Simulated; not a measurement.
## CuCl under a change: 1 layer

The reference is CuCl in the zinc blende structure (space group F-43m, No. 216; a = 5.424 Å). Axes: x, y, z lie along the cube axes.

It is then changed as follows: a free-standing slab of 1 layer (2 atoms, 2 a layer) is cut normal to [110], with 15 Å of vacuum and the in-plane cell held at bulk.

All numbers come from DFT with PBE, PAW potentials and a 420 eV plane-wave cutoff, no SOC. Settings: 9×6×1 k-points, 0.05 eV Fermi–Dirac smearing, for the changed cell.

The layer's space group (with vacuum) is Pmm2 (No. 25) and the band gap grows by 1.986 eV (0.53 eV → 2.51 eV). The gap character comes out as indirect, Z → Γ and the smallest direct gap goes up by 1.996 eV, from 0.53 eV to 2.52 eV.

Final structure:

```yaml
crystal:
  lattice:
    - [3.83537, 0.00000, 0.00000]
    - [0.00000, 5.42403, 0.00000]
    - [0.00000, 0.00000, 15.00000]
  atoms:
    - { symbol: Cl, position: [0.75000, 0.44777, 0.50000] }
    - { symbol: Cu, position: [0.25000, 0.30223, 0.50000] }
```

No phonon test of stability was made. No Hubbard U is applied. The final runs are not spin-polarised. Labels are those of the standard path for the cell's own space group.
